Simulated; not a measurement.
What uniaxial strain ε_xx = −2.40 % does to BN

The parent structure is BN (space group P6_3/mmc, No. 194; a = 2.5064 Å, c = 6.6147 Å; layered, stacked along the Cartesian z axis). Axes: x lies along a and z along c of the hexagonal cell.

It is then changed as follows: uniaxial strain ε_xx = −2.40 %, all other strain components held at zero; the atoms relax in the strained cell.

Calculations: PBE-D3(BJ), spin-orbit coupling left out. Γ-centred 15×15×5 mesh, Fermi–Dirac width 0.05 eV.

The volume per atom shrinks by 0.22 Å³ to 8.78 Å³ and the space group goes from P6_3/mmc (No. 194) to Cmcm (No. 63). The shortest interatomic distance decreases by 0.0413 bohr (2.735 bohr → 2.693 bohr) and the energy rises by 15 meV/atom. The pressure (mean of the normal stresses, compression positive) goes from zero to 9.22 GPa and the band gap decreases by 0.05 eV (4.24 eV → 4.19 eV). The gap character amounts to indirect, k = (0.400, 0.267, 0) in the run's primitive reciprocal basis → Y and the smallest direct gap grows by 0.09 eV to 4.73 eV. The largest internal atomic displacement is 0.023 Å and the stress (xx, yy, zz, yz, xz, xy; compression positive) is (22.48, 5.23, -0.07, 0.00, 0.00, 0.00) GPa.

Final structure:

```
BN
1.0
    2.44629     0.00000     0.00000
   -1.22314     2.17064     0.00000
    0.00000     0.00000     6.61468
B N
2 2
Direct
  0.67012   0.34023   0.75000
  0.32988   0.65977   0.25000
  0.33865   0.67729   0.75000
  0.66135   0.32271   0.25000
```

No phonon test of stability was made. Labels are those of the standard path for the cell's own space group.
